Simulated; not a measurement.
An input for (MgS)4/(MgSe)4 wurtzite (10-10) superlattice on MgS (MgS and MgSe held in this type, which need not be the stable form):

Input:
```yaml
crystal:
  lattice:
    - [4.054488815, 0.0, 0.0]
    - [0.0, 6.492779163, 0.0]
    - [0.0, 0.0, 29.582318093]
  atoms:
    - { symbol: Mg, position: [0.0, 0.004000152, 0.002911511] }
    - { symbol: S, position: [0.0, 0.383218669, 0.000279758] }
    - { symbol: Mg, position: [0.5, 0.502813165, 0.040067618] }
    - { symbol: S, position: [0.5, 0.88315818, 0.042059853] }
    - { symbol: Mg, position: [0.5, 0.002678883, 0.120946826] }
    - { symbol: S, position: [0.5, 0.383660014, 0.119440699] }
    - { symbol: Mg, position: [0.0, 0.502521435, 0.159198517] }
    - { symbol: S, position: [0.0, 0.883427193, 0.160467186] }
    - { symbol: Mg, position: [0.0, 0.002521435, 0.239588108] }
    - { symbol: S, position: [0.0, 0.383427193, 0.238319439] }
    - { symbol: Mg, position: [0.5, 0.502678883, 0.277839799] }
    - { symbol: S, position: [0.5, 0.883660014, 0.279345926] }
    - { symbol: Mg, position: [0.5, 0.002813165, 0.358719007] }
    - { symbol: S, position: [0.5, 0.38315818, 0.356726772] }
    - { symbol: Mg, position: [0.0, 0.504000152, 0.395875114] }
    - { symbol: S, position: [0.0, 0.883218669, 0.398506867] }
    - { symbol: Mg, position: [0.0, -0.016095518, 0.479193229] }
    - { symbol: Se, position: [0.0, 0.379357336, 0.47835137] }
    - { symbol: Mg, position: [0.5, 0.486202617, 0.525209105] }
    - { symbol: Se, position: [0.5, 0.880491025, 0.52686597] }
    - { symbol: Mg, position: [0.5, -0.014081369, 0.611246528] }
    - { symbol: Se, position: [0.5, 0.3799186, 0.6090861] }
    - { symbol: Mg, position: [0.0, 0.486397973, 0.656115043] }
    - { symbol: Se, position: [0.0, 0.880331644, 0.658543853] }
    - { symbol: Mg, position: [0.0, -0.013602027, 0.742671582] }
    - { symbol: Se, position: [0.0, 0.380331644, 0.740242772] }
    - { symbol: Mg, position: [0.5, 0.485918631, 0.787540097] }
    - { symbol: Se, position: [0.5, 0.8799186, 0.789700525] }
    - { symbol: Mg, position: [0.5, -0.013797383, 0.87357752] }
    - { symbol: Se, position: [0.5, 0.380491025, 0.871920655] }
    - { symbol: Mg, position: [0.0, 0.483904482, 0.919593396] }
    - { symbol: Se, position: [0.0, 0.879357336, 0.920435255] }
basis:
  ecutwfc: 500
  ecutrho_ratio: 4
  xc_grid: 4
kpoints:
  mp_grid: { grid: [6, 4, 1] }
hamiltonian:
  xc: r2scan
  dispersion: none
  pseudopotentials: { kind: paw }
scf:
  n_extra_bands: 23
  occupations: { method: fermi_dirac, width: 0.01 }
  convergence: { dr2_threshold: 0.000000001 }
output:
  eigenstates:
    kpoints:
      - [0, 0, 0]
      - [0, 0, 0.5]
      - [0.5, 0.5, 0]
      - [0.5, 0, 0]
      - [0, 0.5, 0]
    e_range: [-4, 6]
    localisation: true
  eigenvalues: true
```

Level of theory: r2SCAN (plane waves to 500 eV, PAW). No spin–orbit coupling. Its k-point mesh 6×4×1, Fermi–Dirac width 0.01 eV.

Task: What does the end of the output print (band table and long remarks left out, numbers rounded to eight decimals)?

Result: 
```
SCF converged after 10 iterations
Free energy (F): -81943.665869 eV
Harris-Foulkes:  -81943.665869 eV  (|F-HF|=5.82e-11)
Internal energy: -81943.665869 eV  (E = F + TS)
E sigma→0 (E₀):  -81943.665869 eV
Fermi energy:    5.600273 eV
--- Per-component energies (eV) ---
  E_band       = -9498.885660
  E_kinetic    = 3033.716248
  E_local      = -67891.305102  (includes V_loc(G=0)·N_el)
  E_nonlocal   = -3015.993704
  E_hartree    = 29791.829866
  E_xc         = -1972.437448
  E_vxc        = -2255.874771  (∫ρ·V_xc dr)
  E_paw        = -25013.212157  (= ΣΔE_a)
  E_vpaw       = 927.599830  (= ΣTr[D̂ρ^β])
  E_aug_tail   = -0.001660  (compensation charges beyond the density's cutoff)
  E_vtau       = 119.313232  (kinetic-family band-sum trace: ∫τ·v_τ [+ j·A + Jᵃ·Aᵃ] dr)
  E_ewald      = -16860.846286
  E_core_change = -15.415627  (= ΣΔE_core)
  E_smearing   = 0.000000  (= −TS)
  E_closure    = 0.000000  (closes the sum)
  Σ components = -81943.665869   (vs F -81943.665869, Δ=0.00e0)
```

Cost: very roughly 7 core-minutes.
